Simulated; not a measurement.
**Effect of P = −2 GPa on LiOsO3**

The parent structure is LiOsO₃ (space group R3c, No. 161; a = 5.030 Å, c = 13.219 Å (hexagonal axes)).

It is then changed as follows: a negative pressure of −2 GPa.

The values are results of PBEsol/PAW, scalar-relativistic without spin-orbit coupling, not measurements. Γ-centred 11×11×11 mesh, Fermi–Dirac width 0.05 eV.

```csv
quantity,base,changed,shift
density,8.43 g/cm³,8.33 g/cm³,-0.10 g/cm³
lattice parameter a,5.030 Å,5.052 Å,+0.022 Å
c/a ratio,2.628,2.625,-0.004
shortest interatomic distance,1.926 Å,1.934 Å,+0.008 Å
enthalpy H = E + PV relative to the base's energy,–,-0.12 eV/atom,–
band gap,zero,zero,–
```

Cost of the whole job for the changed cell (relaxation, final SCF and bands): around 7 core-minutes (rough).

Relaxations keep the symmetry of their start, so a distortion to a lower symmetry or another phase is not found. Starting moments died away in a run here; a magnetic solution may still exist. No Hubbard U is applied, and the spin state is the run's own (LiOsO3 without spin polarisation); the real compound is a metal too, known as a polar (ferroelectric-like) metal.
